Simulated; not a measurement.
Response to strain in BeSe

Consider BeSe in the zinc blende structure (space group F-43m, No. 216).

```xyz
2
Lattice="0.0000 2.5888 2.5888 2.5888 0.0000 2.5888 2.5888 2.5888 0.0000" Properties=species:S:1:pos:R:3 pbc="T T T"
Be     0.0000     0.0000     0.0000
Se     1.2944     1.2944     1.2944
```

Cartesian axes are those of the cell as printed.

Strains are applied to the cell and any free atomic positions relax.

Method: PBE, PAW, 420 eV (no spin-orbit coupling).

Notes on the quantities. pressure: mean of the normal stresses, compression positive.

```tsv
variant	electron mass	pressure	gap character
base	0.90 mₑ along k, 0.27 mₑ across (at X)	0.01 GPa	–
uniaxial strain ε_zz = −3.00 %	0.84 mₑ along k, 0.28 mₑ across (at X)	2.43 GPa	indirect, Γ → M
uniaxial strain ε_zz = −2.00 %	0.86 mₑ along k, 0.27 mₑ across (at X)	1.58 GPa	indirect, Γ → M
uniaxial strain ε_zz = −1.00 %	0.88 mₑ along k, 0.27 mₑ across (at X)	0.78 GPa	indirect, Γ → M
uniaxial strain ε_zz = −0.50 %	?	?	indirect, Γ → M
uniaxial strain ε_zz = +0.50 %	0.90 mₑ along k, 0.27 mₑ across (at X)	-0.36 GPa	indirect, Γ → X
uniaxial strain ε_zz = +1.00 %	0.90 mₑ along k, 0.27 mₑ across (at X)	-0.73 GPa	indirect, Γ → X
uniaxial strain ε_zz = +1.50 %	0.90 mₑ along k, 0.28 mₑ across (at X)	-1.08 GPa	indirect, Γ → X
uniaxial strain ε_zz = +2.00 %	0.90 mₑ along k, 0.28 mₑ across (at X)	-1.43 GPa	indirect, Γ → X
uniaxial strain ε_zz = +3.00 %	0.91 mₑ along k, 0.28 mₑ across (at X)	-2.09 GPa	indirect, Γ → X
```

Task: Fill in the withheld entries from the trend.

Result: 
- uniaxial strain ε_zz = −0.50 %, electron mass: 0.89 mₑ along k, 0.27 mₑ across (at X)
- uniaxial strain ε_zz = −0.50 %, pressure: 0.39 GPa

Masses are band curvatures over ±0.01 Å⁻¹ around the edge. Along k means along the line from Γ to the band edge. Stability against distortions was not tested. Labels are those of the standard path for the cell's own space group.
